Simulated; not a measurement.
# Short convergence ladders for P (Cmce, 4 atoms in the cell)

```yaml
crystal:
  lattice:
    - [1.64672, -5.21380, 0.00000]
    - [1.64672, 5.21380, 0.00000]
    - [0.00000, 0.00000, 4.35810]
  atoms:
    - { symbol: P, position: [0.10170, 0.89830, 0.91940] }
    - { symbol: P, position: [0.39830, 0.60170, 0.41940] }
    - { symbol: P, position: [0.60170, 0.39830, 0.58060] }
    - { symbol: P, position: [0.89830, 0.10170, 0.08060] }
```

Base method: PBE (plane waves, PAW).

Base settings: basis.ecutwfc = 420 eV; kpoints.mp_grid.grid = 8 8 6; hamiltonian.xc = pbe; hamiltonian.pseudopotentials = {kind: paw} (the program's default PAW files); scf.occupations.method = fermi_dirac; scf.occupations.width = 0.05 eV.

**Zone-centre phonons against the cutoff**

In this ladder: phonons.method = dfpt.

The mesh stays at the base's, so the ladder's end is converged at best in this setting alone.

Frequencies are those of the unrelaxed cell, without the LO-TO term of polar crystals.

Only quantities that move along the ladder and can be compared are tabulated.

| basis.ecutwfc | highest zone-centre frequency (cm⁻¹) | lowest optical frequency (cm⁻¹) |
|---|---|---|
| 210 eV | 479.9 | 103.6 |
| 250 eV | 470.3 | 101.2 |
| 295 eV | 468.7 | 97.2 |
| 355 eV | 469.9 | 95.0 |
| 420 eV | 470.2 | 95.2 |
| 505 eV | 470.2 | 95.1 |
| 630 eV | 470.3 | 95.1 |

Coarsest basis.ecutwfc that holds the highest zone-centre frequency within 2 cm⁻¹ of the last step, with all finer ones: 250 eV; the step before is off by 9.7 cm⁻¹.

Coarsest basis.ecutwfc that holds the lowest optical frequency within 5 cm⁻¹ of the last step, with all finer ones: 295 eV; the step before is off by 6.0 cm⁻¹.

**The force threshold of a relaxation**

On P (Cm, 4 atoms in the cell): one atom moved by 0.15 angstrom.

In this ladder: relax = atoms.

The mesh stays at the base's, so the ladder's end is converged at best in this setting alone.

Only quantities that move along the ladder and can be compared are tabulated.

| relax.f_tol | largest force left (eV/Å) | relaxation steps |
|---|---|---|
| 0.2 eV/Å | 0.0484 | 3 |
| 0.1 eV/Å | 0.0483 | 4 |
| 0.05 eV/Å | 0.0482 | 4 |
| 0.03 eV/Å | 0.0058 | 4 |
| 0.02 eV/Å | 0.0058 | 4 |
| 0.01 eV/Å | 0.0058 | 4 |
| 0.005 eV/Å | 0.0007 | 5 |
| 0.002 eV/Å | 0.0007 | 5 |
| 0.001 eV/Å | 0.0006 | 6 |

Coarsest relax.f_tol that holds the largest force left within 0.02 eV/Å of the last step, with all finer ones: 0.03 eV/Å; the step before is off by 0.048 eV/Å.

On the base run: the starting cell has typed, rounded lattice constants, without a prior relaxation at this level. Its lattice was rescaled by up to half a per cent. In the base run, with a pressure of about 4 GPa the cell is away from its equilibrium volume at this level.

Keys are those of the program.
